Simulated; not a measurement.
Consider WSe2 in the 2H-MoS2 type structure (space group P6_3/mmc, No. 194; a = 3.230 Å, c = 12.411 Å; layered, stacked along the Cartesian z axis).

Now apply this change: the layers are restacked (two layers a cell, second shifted by a/√3 one way, start P-6m2; a/√3 is a third of the long diagonal of a hexagonal layer's cell, and shifts in brackets are in units of the in-plane vectors) and relaxed.

Levels (PAW, earlier PAW set): PBEsol-D3(BJ) (420 eV, no SOC); r2SCAN (500 eV, without spin-orbit coupling).

The geometry is relaxed with PBEsol-D3(BJ).

| Item | Result |
|---|---|
| PBEsol-D3(BJ) band gap | 0.71 eV |
| PBEsol-D3(BJ) smallest direct gap | 1.66 eV |
| PBEsol-D3(BJ) gap character | indirect, Γ → K–Γ (41 % along) |
| PBEsol-D3(BJ) width of the top valence band | 1.63 eV |

Question: Predict the band gap, smallest direct gap, gap character and width of the top valence band from r2SCAN.

Answer: The band gap grows by 0.15 eV, from 0.71 eV to 0.86 eV; the smallest direct gap increases by 0.13 eV (1.66 eV → 1.79 eV); the gap character (in this cell's own zone, which can be folded) stays indirect, Γ → K–Γ (41 % along); the width of the top valence band increases by 0.10 eV (1.63 eV → 1.73 eV).

Single points use the geometry relaxed with PBEsol-D3(BJ). Spin-orbit coupling, missing from the scalar runs, can matter with W. Whether these cells are dynamically stable was not tested. Labels are those of the standard path for the cell's own space group.
